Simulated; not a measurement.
Results of PBE0+SOC (PAW) for fluorite HgF₂.

Settings: plane-wave cutoff 460 eV, 6×6×6 k mesh, Fermi–Dirac smearing 0.01 eV, PAW data made under PBE.

Cell (measured lattice):

```yaml
crystal:
  lattice:
    - [0.00000, 2.77000, 2.77000]
    - [2.77000, 0.00000, 2.77000]
    - [2.77000, 2.77000, 0.00000]
  atoms:
    - { symbol: Hg, position: [0.00000, 0.00000, 0.00000] }
    - { symbol: F, position: [0.25000, 0.25000, 0.25000] }
    - { symbol: F, position: [0.75000, 0.75000, 0.75000] }
```

**Question.** Estimate the band gap that the calculation returns.

**Answer.** 
* **band gap**: 3.21 eV (on the SCF k mesh) (direct)

Note: cell and atoms aren't relaxed at this level (pressure 1.0 GPa).

Static lattice: no zero-point or thermal effects.

The result took very roughly 5 core-minutes.
